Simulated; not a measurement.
# BaZrO3: response to strain

The parent structure is BaZrO₃ in the cubic perovskite structure (space group Pm-3m, No. 221; a = 4.181 Å). Axes: x, y, z lie along the cube axes.

Strains are applied to the cell and any free atomic positions relax.

The values are results of PBEsol (PAW; 420 eV plane waves; scalar-relativistic without spin-orbit coupling), not measurements.

Candidates:
(a) tensor shear ε_xy = +1.67 %
(b) tensor shear ε_xy = +1.00 %
(c) tensor shear ε_xy = +1.33 %
(d) tensor shear ε_xy = +2.00 %

Notes on the quantities. energy relative to the base: free energy F.

Task: Order them by energy relative to the base, highest first.

Result: (d) tensor shear ε_xy = +2.00 % (+6.2 meV/atom), (a) tensor shear ε_xy = +1.67 % (+4.3 meV/atom), (c) tensor shear ε_xy = +1.33 % (+2.7 meV/atom), (b) tensor shear ε_xy = +1.00 % (+1.5 meV/atom)

No phonon test of stability was made.
